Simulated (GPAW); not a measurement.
**A self-consistent single point of SiSe2 (Ibam, 6 atoms in the cell) with GPAW**

Level of theory: PBE, GPAW PAW datasets PBE (gpaw-data 1.0.1) (plane waves; GPAW).

The input file:

```python
from ase import Atoms
from ase.units import GPa
from gpaw import GPAW

atoms = Atoms(['Si', 'Si', 'Se', 'Se', 'Se', 'Se'],
              cell=[[-3.372065, 4.771545, 2.964957],
                    [3.372065, -4.771545, 2.964957],
                    [3.372065, 4.771545, -2.964957]],
              scaled_positions=[[0.750000, 0.750000, 0.000000],
                                [0.250000, 0.250000, 0.000000],
                                [0.373640, 0.689270, 0.062910],
                                [0.626360, 0.310730, 0.937090],
                                [0.126360, 0.189270, 0.315630],
                                [0.873640, 0.810730, 0.684370]],
              pbc=True)

calc = GPAW(mode={'name': 'pw', 'ecut': 550},
            xc='PBE',
            kpts=(3, 3, 3),
            occupations={'name': 'fermi-dirac', 'width': 0.0},
            nbands=-4,
            convergence={'forces': 0.001, 'bands': -2},
            symmetry={'symmorphic': False, 'tolerance': 0.0005},
            maxiter=100,
            txt='-')

atoms.calc = calc

energy = atoms.get_potential_energy()
print('Energy (eV):', round(energy, 6))
forces = atoms.get_forces()
print('Forces (eV/Ang):')
print(forces.round(5))
stress = atoms.get_stress()
print('Stress (GPa, Voigt):', (stress / GPa).round(4))
```

Log, with long lists cut:

```
Input parameters:
  convergence: {bands: -2,
                forces: 0.001}
  kpts: [3 3 3]
  maxiter: 100
  mode: {ecut: 550,
         name: pw}
  nbands: -4
  occupations: {name: fermi-dirac,
                width: 0.0}
  symmetry: {symmorphic: False,
             tolerance: 0.0005}
  xc: PBE

species:
  Si:
    name: Silicon
    Z: 14.0
    valence: 4
    core: 10
    charge: 0.0
    file: Si.PBE.gz

    # Using partial waves for Si as LCAO basis

  Se:
    name: Selenium
    Z: 34.0
    valence: 6
    core: 28
    charge: 0.0
    file: Se.PBE.gz

    # Using partial waves for Se as LCAO basis

Reference energy: -280186.817023  # eV

Spin-paired calculation

Convergence criteria:
 Maximum [total energy] change in last 3 cyles: 0.0005 eV / valence electron
 Maximum integral of absolute [dens]ity change: 0.0001 electrons / valence electron
 Maximum integral of absolute [eigenst]ate change: 4e-08 eV^2 / valence electron
 Maximum change in the atomic [forces] across last 2 cycles: 0.001 eV/Ang OR
Maximum error relative to the maximum force is below inf
 Maximum number of scf [iter]ations: 100

Symmetries present (total): 8
Symmetries with fractional translations: 4
27 k-points: 3 x 3 x 3 Monkhorst-Pack grid
8 k-points in the irreducible part of the Brillouin zone
       k-points in crystal coordinates                weights
   0:     0.00000000    0.00000000    0.00000000          1/27
   1:     0.33333333   -0.33333333   -0.33333333          2/27
   2:     0.33333333   -0.33333333    0.00000000          4/27
   [... 5 lines left out ...]

Wave functions: Plane wave expansion
  Cutoff energy: 550.000 eV
  Number of coefficients (min, max): 5570, 5608
  Pulay-stress correction: 0.000000 eV/Ang^3 (de/decut=0.000000)

Occupation numbers: # Zero width

Eigensolver

Densities:
  Coarse grid: 36*36*36 grid
  Fine grid: 72*72*72 grid
  Total Charge: 0.000000

Density mixing:
  Method: separate
  Backend: pulay
  Linear mixing parameter: 0.05
  old densities: 5
  Damping of long wavelength oscillations: 50

Hamiltonian:
  XC and Coulomb potentials evaluated on a 72*72*72 grid
  External potential:
    NoExternalPotential

XC parameters: PBE with 2 nearest neighbor stencil

Number of atoms: 6
Number of atomic orbitals: 24
Number of bands in calculation: 20
Number of valence electrons: 32
Bands to converge: 18

Density initialized from atomic densities
  20 bands from LCAO basis set

Atomic positions and initial magnetic moments

Positions:
   0 Si    -0.000000    0.000000    4.447436    ( 0.0000,  0.0000,  0.0000)
   1 Si     0.000000    0.000000    1.482479    ( 0.0000,  0.0000,  0.0000)
   2 Se     1.276461   -1.205865    2.964957    ( 0.0000,  0.0000,  0.0000)
   3 Se     2.095604    5.977410    0.000000    ( 0.0000,  0.0000,  0.0000)
   4 Se     1.276461    1.205865   -0.000000    ( 0.0000,  0.0000,  0.0000)
   5 Se     2.095604    3.565680    2.964957    ( 0.0000,  0.0000,  0.0000)

Unit cell:
           periodic     x           y           z      points  spacing
  1. axis:    yes   -3.372065    4.771545    2.964957    36     0.1399
  2. axis:    yes    3.372065   -4.771545    2.964957    36     0.1237
  3. axis:    yes    3.372065    4.771545   -2.964957    36     0.1530

  Lengths:   6.552056   6.552056   6.552056
  Angles:  118.050863  86.519963 126.188633

Effective grid spacing dv^(1/3) = 0.1599

     iter     time        total  log10-change:
                         energy   eigst   dens  force
iter:   1 --:--:--   -27.645609   +0.07
iter:   2 --:--:--   -27.668954   -1.28  -0.97
iter:   3 --:--:--   -27.456985   -1.72  -0.99
iter:   4 --:--:--   -27.444748   -1.85  -1.20
iter:   5 --:--:--   -27.427781   -2.42  -1.62
iter:   6 --:--:--   -27.427811   -3.22  -2.11
iter:   7 --:--:--   -27.426088c  -2.78  -2.13
iter:   8 --:--:--   -27.421526c  -3.33  -2.21
iter:   9 --:--:--   -27.421858c  -4.36  -2.57
iter:  10 --:--:--   -27.420884c  -3.98  -2.51
iter:  11 --:--:--   -27.420775c  -5.07  -3.05
iter:  12 --:--:--   -27.420776c  -5.89  -3.76
iter:  13 --:--:--   -27.420778c  -6.00  -3.77
iter:  14 --:--:--   -27.420777c  -6.29  -3.75
iter:  15 --:--:--   -27.420776c  -6.97  -3.88
iter:  16 --:--:--   -27.420777c  -7.09  -3.94
iter:  17 --:--:--   -27.420776c  -7.06  -3.90
iter:  18 --:--:--   -27.420776c  -7.51c -4.53c
iter:  19 --:--:--   -27.420776c  -7.88c -4.67c -3.42c

Converged after 19 iterations.

Dipole moment: (0.000000, -0.000000, 0.000000) |e|*Ang

Energy contributions relative to reference atoms: (reference = -280186.817023)

Kinetic:        +43.201451
Potential:      -41.465986
External:        +0.000000
XC:             -29.044084
Entropy (-ST):   +0.000000
Local:           -0.112156
SIC:             +0.000000
--------------------------
Free energy:    -27.420776
Extrapolated:   -27.420776

Showing only first 2 kpts
 Kpt  Band  Eigenvalues  Occupancy
  0    14      1.30232    2.00000
  0    15      1.44641    2.00000
  0    16      4.70834    0.00000
  0    17      5.10771    0.00000

  1    14      0.79700    2.00000
  1    15      1.83850    2.00000
  1    16      4.19456    0.00000
  1    17      5.24083    0.00000

Fermi level: 2.94536

Gap: 2.214 eV
Transition (v -> c):
  (s=0, k=1, n=15, [0.33, -0.33, -0.33]) -> (s=0, k=6, n=16, [0.33, 0.33, -0.33])
Direct/indirect transitions are different
Direct gap: 2.350 eV
Transition at: (s=0, k=3, n=15, [0.33, -0.33, 0.33])
Energy (eV): -27.420776

Forces in eV/Ang:
  0 Si    0.00000    0.00000    0.00000
  1 Si    0.00000    0.00000    0.00000
  2 Se    0.09962   -0.07394    0.00000
  3 Se   -0.09962    0.07394    0.00000
  4 Se    0.09962    0.07394    0.00000
  5 Se   -0.09962   -0.07394    0.00000

Stress tensor:
    -0.004403    -0.000000     0.000000
    -0.000000    -0.005321     0.000000
     0.000000     0.000000    -0.004435
Stress (GPa, Voigt): [-0.7055 -0.8526 -0.7106  0.      0.     -0.    ]
```

The run converged in 19 iterations. GPAW prints stress with tension positive.

The starting cell comes from a database of computed structures (which also holds hypothetical and non-ambient phases and stackings), without a prior relaxation at this level. Its lattice was rescaled by a random factor within 2.5 % of one. Another mesh or the band path of this cell gives a smaller gap, so this value is not converged in the mesh.

Cost on one core of a shared machine: roughly 40 s.
